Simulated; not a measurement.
O on the 1x1 (100) surface of rock-salt TiN (cut with top plane N + Ti), one in a 2x2 cell, energies for each (36.1 Å²). Energies are against ½ O2(g), without zero-point or thermal terms; each row is named by its start.

Host crystal: rock-salt TiN, a metal or without a clear band gap (PBE).

All values below come from PBE (plane waves to 420 eV, PAW).

Slab: 33 atoms, 6.5 Å thick at the start under the adsorbate (thin: gaps and levels are the slab's own); k 5x5x1, smearing 0.1 eV, dipole-corrected; 16 atoms held, the rest relaxed; each run with such symmetry as its start has; spin where the adsorbate may keep a moment, no spin-orbit, no U, no dispersion correction.

A negative adsorption energy means that the adsorbate is more stable on the surface than in its reference. Starts that drift may end in the same place. Heights count from the host atoms within 0.3 Å of the top one.

```tsv
starting site	E_ads (eV)	height (Å)	nearest host atom (Å)	bonded to	Δ work function (eV)	lateral drift (Å)	moment (μB)
top N (the adsorbate paired with a surface N atom)	-0.16	1.36	N 1.42	N + 4 Ti	1.05	0.0	0.0
top Ti	-2.88	1.64	Ti 1.64	Ti	2.68	0.0	0.0
hollow N-N-Ti-Ti	…	1.41	Ti 1.92	2 Ti	1.53	0.0	–
bridge N-Ti (span 2.1 Å)	-2.88	1.64	Ti 1.64	Ti	2.68	1.0	–
```

Q: Fill in the missing entries.

A: 
- hollow N-N-Ti-Ti, E_ads (eV): -1.99
